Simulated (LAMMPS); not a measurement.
Dislocation glide with the stress varied; first case: a periodic row of edge dislocations in Al (fcc), 139 Å apart on the (111) plane, under a shear stress of 50 MPa at 300 K (17460 atoms).

Method: classical MD, pair style eam/fs, file AlFe_mm.eam.fs (LAMMPS).

```json
[
 {"stress (MPa)": "50", "speed": "790 ± 19 m/s", "drag": "1.8e-5 Pa s"},
 {"stress (MPa)": "100", "speed": "1589 ± 6 m/s", "drag": "1.8e-5 Pa s"},
 {"stress (MPa)": "200", "speed": "2167 ± 4 m/s", "drag": "2.6e-5 Pa s"},
 {"stress (MPa)": "400", "speed": "2395 ± 4 m/s", "drag": "4.8e-5 Pa s"}
]
```

Caution: the potential EAM-type AlFe_mm.eam.fs is made for dilute Fe in Al.

Caution (rows 200; 400): at such speeds drag grows with speed, so τ b / v is not the low-speed coefficient.

Uncertainties are statistical and leave out the potential's own error.
